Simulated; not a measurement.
## Mo, response to strain

The parent structure is Mo in the bcc (W type) structure (space group Im-3m, No. 229; a = 3.151 Å; relaxed with 0.1 eV smearing). Axes: x, y, z lie along the cube axes.

Strains are applied to the cell and any free atomic positions relax; under biaxial strain the out-of-plane vector relaxes too.

All numbers come from r2SCAN, scalar-relativistic without spin-orbit coupling.

Candidates:
(a) biaxial strain −2.50 %, plane normal [111], relaxed out of plane
(b) biaxial strain −2.08 %, plane normal [111], relaxed out of plane
(c) biaxial strain −0.42 %, plane normal [111], relaxed out of plane

Notes on the quantities. in-plane stress: mean in-plane stress (compression positive).

### Question
Order them by in-plane stress, lowest first.

### Answer
(c) biaxial strain −0.42 %, plane normal [111], relaxed out of plane (+1.8 GPa), (b) biaxial strain −2.08 %, plane normal [111], relaxed out of plane (+9.0 GPa), (a) biaxial strain −2.50 %, plane normal [111], relaxed out of plane (+10.9 GPa)

Whether these cells are dynamically stable was not tested. All final runs are without spin polarisation.
